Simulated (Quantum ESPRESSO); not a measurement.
# Worked example: self-consistent single point of BaF2 (I4mm, 3 atoms in the cell) in Quantum ESPRESSO

Method: PBE, SSSP 1.1.2 efficiency (PBE) pseudopotentials (plane waves; Quantum ESPRESSO 7.5).

Input as run:

```fortran
&CONTROL
 calculation = 'scf'
 prefix = 'run'
 outdir = './work'
 pseudo_dir = './'
 tprnfor = .true.
 tstress = .true.
/
&SYSTEM
 ibrav = 0
 celldm(1) = 8.259822546
 nat = 3
 ntyp = 2
 ecutwfc = 45
 ecutrho = 360
 occupations = 'smearing'
 smearing = 'fd'
 degauss = 0.000734986
/
&ELECTRONS
 conv_thr = 1.0d-9
 mixing_beta = 0.4
/
ATOMIC_SPECIES
Ba   137.3270  Ba.pbe-spn-kjpaw_psl.1.0.0.UPF
F     18.9984  f_pbe_v1.4.uspp.F.UPF
CELL_PARAMETERS {alat}
   0.000000000     0.707106781     0.707106781
   0.707106781     0.000000000     0.707106781
   0.707106781     0.707106781     0.000000000
ATOMIC_POSITIONS {bohr}
Ba    0.000000000    0.000000000    0.094488847
F     2.920288267    2.920288267    2.920288267
F     8.760864800    8.760864800    8.760864800
K_POINTS {automatic}
3 3 3  0 0 0
```

Output (repeated stretches shortened):

```
     file Ba.pbe-spn-kjpaw_psl.1.0.0.UPF: wavefunction(s)  5S 6S renormalized
     Message from routine setup:
     using ibrav=0 with symmetry is DISCOURAGED, use correct ibrav instead
     G-vector sticks info
     --------------------
     sticks:   dense  smooth     PW     G-vecs:    dense   smooth      PW
     Sum        1675     847    253                45863    16361    2565

     bravais-lattice index     =            0
     lattice parameter (alat)  =       8.2598  a.u.
     unit-cell volume          =     398.4714 (a.u.)^3
     number of atoms/cell      =            3
     number of atomic types    =            2
     number of electrons       =        24.00
     number of Kohn-Sham states=           16
     kinetic-energy cutoff     =      45.0000  Ry
     charge density cutoff     =     360.0000  Ry
     scf convergence threshold =      1.0E-09
     mixing beta               =       0.4000
     number of iterations used =            8  plain     mixing
     Exchange-correlation=  SLA  PW   PBX  PBC
                           (   1   4   3   4   0   0   0)

     crystal axes: (cart. coord. in units of alat)
               a(1) = (   0.000000   0.707107   0.707107 )
               a(2) = (   0.707107   0.000000   0.707107 )
               a(3) = (   0.707107   0.707107   0.000000 )

     reciprocal axes: (cart. coord. in units 2 pi/alat)
               b(1) = ( -0.707107  0.707107  0.707107 )
               b(2) = (  0.707107 -0.707107  0.707107 )
               b(3) = (  0.707107  0.707107 -0.707107 )

     ./Ba.pbe-spn-kjpaw_psl.1.0.0.UPF
     Pseudo is Projector augmented-wave + core cor, Zval = 10.0
     Shape of augmentation charge: PSQ
     Using radial grid of 1251 points,  7 beta functions with:
     Q(r) pseudized with 0 coefficients

     ./f_pbe_v1.4.uspp.F.UPF
     Pseudo is Ultrasoft, Zval =  7.0
     Using radial grid of  799 points,  4 beta functions with:
     Q(r) pseudized with  8 coefficients,  rinner =    0.950   0.950   0.950

     atomic species   valence    mass     pseudopotential
     Ba               10.00   137.32700     Ba( 1.00)
     F                 7.00    18.99840     F ( 1.00)

      8 Sym. Ops. (no inversion) found

   Cartesian axes

     site n.     atom                  positions (alat units)
         1        Ba     tau(   1) = (   0.0000000   0.0000000   0.0114396  )
         2        F      tau(   2) = (   0.3535534   0.3535534   0.3535534  )
         3        F      tau(   3) = (   1.0606602   1.0606602   1.0606602  )

     number of k points=     6  Fermi-Dirac smearing, width (Ry)=  0.0007
                       cart. coord. in units 2pi/alat
        k(    1) = (   0.0000000   0.0000000   0.0000000), wk =   0.0740741
        k(    2) = (   0.2357023   0.2357023  -0.2357023), wk =   0.5925926
        k(    3) = (   0.4714045   0.0000000   0.0000000), wk =   0.2962963
        k(    4) = (  -0.0000000  -0.4714045   0.4714045), wk =   0.5925926
        k(    5) = (   0.0000000   0.0000000   0.4714045), wk =   0.1481481
        k(    6) = (   0.4714045   0.4714045  -0.0000000), wk =   0.2962963

     Dense  grid:    45863 G-vectors     FFT dimensions: (  50,  50,  50)

     Smooth grid:    16361 G-vectors     FFT dimensions: (  36,  36,  36)

     Initial potential from superposition of free atoms

     starting charge      23.9830, renormalised to      24.0000

     Self-consistent Calculation

     iteration #  1     ecut=    45.00 Ry     beta= 0.40
     Davidson diagonalization with overlap
     ethr =  1.00E-02,  avg # of iterations =  4.5

     total energy              =    -533.84990536 Ry
     estimated scf accuracy    <       0.43189087 Ry

     iteration #  2     ecut=    45.00 Ry     beta= 0.40
     Davidson diagonalization with overlap
     ethr =  1.80E-03,  avg # of iterations =  2.0

     total energy              =    -533.94904596 Ry
     estimated scf accuracy    <       0.03076150 Ry

     iteration #  3     ecut=    45.00 Ry     beta= 0.40
     Davidson diagonalization with overlap
     ethr =  1.28E-04,  avg # of iterations =  3.7

     total energy              =    -533.95233968 Ry
     estimated scf accuracy    <       0.00824172 Ry

   [... 15 blocks of this kind left out ...]

     iteration # 19     ecut=    45.00 Ry     beta= 0.40
     Davidson diagonalization with overlap
     ethr =  1.41E-09,  avg # of iterations =  1.2

     total energy              =    -533.95293739 Ry
     estimated scf accuracy    <          5.5E-09 Ry

     iteration # 20     ecut=    45.00 Ry     beta= 0.40
     Davidson diagonalization with overlap
     ethr =  2.30E-11,  avg # of iterations =  3.8

     End of self-consistent calculation

          k = 0.0000 0.0000 0.0000 (  2085 PWs)   bands (ev):

   -19.7848 -15.6930 -15.6211  -4.6016  -4.6016  -4.5975   1.7416   1.7450
     1.7450   3.1599   3.1633   3.1633  10.0813  12.5077  12.5186  14.7387

          k = 0.2357 0.2357-0.2357 (  2030 PWs)   bands (ev):

   -19.6185 -15.8588 -15.7434  -4.7425  -4.7267  -4.7125   2.0594   2.0637
     2.5909   2.7102   3.0847   3.0856  11.7769  12.4918  12.4952  13.7594

   [... 4 blocks of this kind left out ...]

     the Fermi energy is     6.1578 ev

!    total energy              =    -533.95293739 Ry
     estimated scf accuracy    <          8.4E-10 Ry
     smearing contrib. (-TS)   =       0.00000000 Ry
     internal energy E=F+TS    =    -533.95293739 Ry

     The total energy is F=E-TS. E is the sum of the following terms:
     one-electron contribution =     -57.14414915 Ry
     hartree contribution      =      43.42618097 Ry
     xc contribution           =     -39.21170653 Ry
     ewald contribution        =    -106.06703056 Ry
     one-center paw contrib.   =    -374.95623213 Ry

     convergence has been achieved in  20 iterations

     Forces acting on atoms (cartesian axes, Ry/au):

     atom    1 type  1   force =     0.00000000    0.00000000   -0.00731384
     atom    2 type  2   force =     0.00000000    0.00000000    0.00365692
     atom    3 type  2   force =     0.00000000    0.00000000    0.00365692

     Total force =     0.008958     Total SCF correction =     0.000015

          total   stress  (Ry/bohr**3)                   (kbar)     P=       23.93
   0.00016349   0.00000000   0.00000000           24.05        0.00        0.00
  -0.00000000   0.00016349  -0.00000000           -0.00       24.05       -0.00
  -0.00000000  -0.00000000   0.00016109           -0.00       -0.00       23.70

   JOB DONE.
```

The run converged in 20 iterations.

The starting cell has typed, rounded lattice constants, without a prior relaxation at this level. Its lattice was rescaled by up to half a per cent. One atom was moved a little off its site on purpose.
